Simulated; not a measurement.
NiAs-type CoSb, treated with RPBE (plane waves, PAW).

Run with plane-wave cutoff 520 eV, 18×18×12 k mesh (along the axes of the cell as run), Fermi–Dirac smearing 0.05 eV, no spin polarisation, scalar-relativistic PAW data made under PBE.

Shape and atoms are relaxed at each volume.

Pressure at four volumes; x = ln(V/17.329 Å³). One pressure is withheld.

| V (Å³/atom) | x | P (GPa) |
|---|---|---|
| 16.635 | -0.0409 | 5.55 |
| 17.329 | 0.0000 | 0.01 |
| 17.675 | 0.0198 | -2.31 |
| 18.022 | 0.0392 | ? |

### Question
Pass a parabola P(x) through the three rows shown, estimate the bulk modulus and its pressure derivative near zero pressure, and predict the withheld pressure.

### Answer
Slopes between the rows: (0.01 − (5.55))/(0.0000 − (-0.0409)) = -135.45 and (-2.31 − (0.01))/(0.0198 − (0.0000)) = -117.17 GPa. Their difference over the span 0.0607 is c = 18.28/0.0607 = 301.2 GPa, so P(x) = 5.55 + (-135.45)(x − (-0.0409)) + 301.2 (x − (-0.0409))(x − (0.0000)). At the middle row B = −dP/dx = −[-135.45 + 301.2 × 0.0409] = 123.1 GPa, and B′ = dB/dP = 2c/B = 4.9. At x = 0.0392 the parabola gives -4.35 GPa; the run gives -4.37 GPa. The Birch–Murnaghan fit to the energies at all volumes has B0 = 123 GPa and B′ = 4.9.

Note: the bulk modulus comes from volumes at which shape and atoms were relaxed.

Spin–orbit coupling is not included.

The program is a quantum-chemistry and plane-wave code.
